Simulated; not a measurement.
# Amorphous Si$_{40}$O$_{20}$

It comes from a melt-quench run on a machine-learned potential (CHGNet), relaxed afterwards by DFT. O atoms were pushed apart under 1.9 Å during the dynamics, to hinder bonds among them. The hot cell started wider than the set density and was brought back towards it in steps. It is the lowest in DFT energy of 2 quenches. It is a model cell: composition and starting density were chosen by hand, and all elements were melted together. No dispersion term was used. It was annealed in between by ab initio MD, 81 steps of 2.0 fs from 1760 K. Cycles of charging and discharging annealed it further.

Methods: PBE, scalar-relativistic without spin-orbit coupling; r2SCAN, scalar-relativistic without spin-orbit coupling; HSE06, scalar-relativistic without spin-orbit coupling. Geometry, pressure, stress and energy are those of the PBE run. Its sampling: a 2×2×2 Γ-centred mesh; Fermi-Dirac width 0.02 eV; no spin polarisation. Other functionals are single points at the zone centre (r2SCAN at 500 eV; exact exchange cut at the cell's faces), free to take moments where seeds were set. The usual formal charges leave 120 electrons over, so the level spacing at the Fermi energy parts defect or band states and needn't be the band gap. At PBE the levels at the filled edge of the gap are localised (band-tail or defect states). The spacing differs strongly between the zone centre and the mesh, since the bands disperse in so small a cell, so it is a value of this cell and mesh.

The number of atoms in the cell is 60, the density (held, not predicted) is 2.19 g/cm³ and the volume per atom comes out as 18.24 Å³. The pressure on a 2×2×2 Γ-centred mesh is -1.24 GPa. The largest force and stress component on that mesh (the relaxation ran on the zone centre alone) comes out as 0.34 eV/Å and 2.0 GPa. The energy relative to alpha cristobalite + silicon (lowest mix at this level among the phases computed, not always the ambient ones) is 470 meV/atom and the level spacing at the Fermi energy on a 2×2×2 Γ-centred mesh (PBE) is 0.23 eV. The level spacing at the Fermi energy at the zone centre (PBE) is 0.80 eV and the level spacing at the Fermi energy at the zone centre (r2SCAN) comes out as 0.92 eV. The level spacing at the Fermi energy at the zone centre (HSE06) is 1.31 eV.

Neighbours within Si-Si 2.60 Å, Si-O 1.96 Å, O-O 1.58 Å count as bonded. Two cations that share two anions don't count as bonded, nor two that share one unless they lie closer than Si-Si 2.38 Å.

```yaml
Mean coordination of Si by anions: 1.02 (18 with 0, 10 with 1, 5 with 2, 7 with 3); 110 close contacts or bonds to cations besides, each Si-Si pair counted from both ends
Mean coordination of O: 2.05 (19 with 2, 1 with 3)
Mean Si-Si bond: 2.418 Å (spread 0.071 Å, 55 counted)
Mean Si-O bond: 1.679 Å (spread 0.039 Å, 41 counted)
```

Its density started from a set value of 2.19 g/cm³. Cooling (nominally 590 K/ps over its main leg) ran many orders faster than in experiment, which tends to leave more defects and strain. One small periodic cell is one sample of the glass; other quenches scatter about these values. The volume was held where the preparation left it and the shape relaxed, at a PBE pressure of -1.2 GPa (tension). Stress components on the final sampling reach 2.0 GPa. On a 2×2×2 Γ-centred mesh force components of up to 0.34 eV/Å stay, since the relaxation ran on the zone centre alone. Cycles of charging lowered its energy after that relaxation.
